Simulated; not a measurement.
# MD summary: CdTe near 1260 K

System: CdTe (zinc blende), cell Cd32Te32, begun in the crystal structure [in the run: it stayed crystalline; mean temperature 1230 K (target 1260 K); density 5.12 g/cm³, volume +14 % from the start crystal's (a = 6.48 Å), not all of it thermal expansion, as PBE's own cell is larger than that even when cold].

Method: PBE, large-core Te (plane waves, PAW).

- number of atoms = 64
- time step = 4.0 fs; target pressure 0 GPa
- sampled time = 3.3 ps (NVE); in preparation the cell's shape was held
- plane-wave cutoff = 420 eV
- k-points = Γ only
- Fermi-Dirac width = 0.109 eV
- spin = not polarised; no spin-orbit coupling

- mean temperature: 1230 ± 20 K
- mean pressure: -0.24 ± 0.06 GPa
- volume per atom: 38.9 Å³
- density: 5.12 g/cm³
- first peak of g(Cd-Cd): 4.73 Å, height 2.4
- first peak of g(Cd-Te): 2.84 Å, height 5.3
- first minimum of g(Cd-Te): near 4.0 Å
- first peak of g(Te-Te): 4.82 Å, height 3.5
- coordination of Cd (bonds up to Cd-Te 4.02 Å): 3.95 (4-fold 91 %, 3-fold 7 %, 5-fold 2 %)
- coordination of Te (bonds up to Cd-Te 4.02 Å): 3.95 (4-fold 89 %, 3-fold 8 %, 5-fold 3 %)
- Te-Cd-Te angle: mean 108°, spread 15°, most frequent near 106°
- Cd-Te-Cd angle: mean 108°, spread 15°, most frequent near 110°
- state: no diffusion is seen within 3.3 ps (ended over 2 Å from their start: 3 % of Cd, 0 % of Te), and the crystal keeps its order
- mean vibrational (phonon) frequency: 2.3 THz
- list of vibrational (phonon) peaks (above a quarter of the tallest; of peaks within two resolution widths the taller alone): 0.9, 3.1 THz (resolution 0.6 THz)

Preparation at the same level, by Langevin dynamics: warm 0.16 ps from 2520 K down to 1260 K; settle 0.80 ps at 1260 K, volume free; hold 0.24 ps at 1260 K. A crystal that survives a few picoseconds in a small periodic cell needn't be the stable phase at this temperature. On the run's last frame a denser k-mesh moved the forces by 0.030 eV/Å rms, the static pressure by -0.24 GPa and the free energy by -21 meV/atom, which is about how far such values are converged. Warnings of the run: datasets by core, stress scf threshold loose, symmetry auto disabled.

The run lasts picoseconds, in a cell of about a nanometre.
